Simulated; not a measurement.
**MoSi2 under a change: pressure 3 GPa**

Start from MoSi$_{2}$ (space group I4/mmm, No. 139; a = 3.202 Å, c = 7.819 Å).

Modification: cell and atoms relaxed at a pressure of 3 GPa.

Calculations: r2SCAN (plane waves to 500 eV, PAW, no spin-orbit coupling), earlier PAW set. Γ-centred 14×14×14 mesh, Fermi–Dirac width 0.05 eV.

The volume per atom drops by 0.177 Å³, from 13.36 Å³ to 13.19 Å³ and the lattice parameter a falls by 0.015 Å to 3.187 Å. The c/a ratio increases by 0.0025, from 2.442 to 2.444 and the enthalpy H = E + PV relative to the base's energy comes out as +0.25 eV/atom. The band gap is still zero.

Final structure:

```xyz
3
Lattice="-1.5934 1.5934 3.8951 1.5934 -1.5934 3.8951 1.5934 1.5934 -3.8951" Properties=species:S:1:pos:R:3 pbc="T T T"
Mo     0.0000     0.0000     0.0000
Si     0.0000     0.0000     2.6106
Si     0.0000     0.0000     5.1796
```

Load acts through the strain it causes; cell and atoms are relaxed under it. Whether these cells are dynamically stable was not tested. All final runs are without spin polarisation.

The program is a code for electronic structure.
